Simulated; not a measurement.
## BeBr2: element substitutions

Take BeBr2 (space group Ibam, No. 72; a = 5.869 Å, b = 10.793 Å, c = 5.515 Å; made of chains) as the base.

Each row replaces one element on all its sites; cell and atoms are relaxed.

All numbers come from PBEsol, PAW, 420 eV (no spin-orbit coupling), earlier PAW set.

```
case     band gap  smallest direct gap  shortest interatomic distance
-------  --------  -------------------  -----------------------------
base      5.16 eV              5.43 eV                        2.182 Å
Be → Ca   3.70 eV              3.71 eV                        2.820 Å
Br → Cl   6.31 eV              6.47 eV                        2.022 Å
Br → F    8.31 eV              8.48 eV                        1.573 Å
```

Stability against distortions was not tested. As relaxed here, CaBr2 and BeF2 are hypothetical phases, not in the database extracts checked. The cells of CaBr2 and BeF2 changed shape markedly on relaxing, though both kept the space group Ibam, and both may have left the parent's structure type. No dispersion term is included in the PBEsol runs.
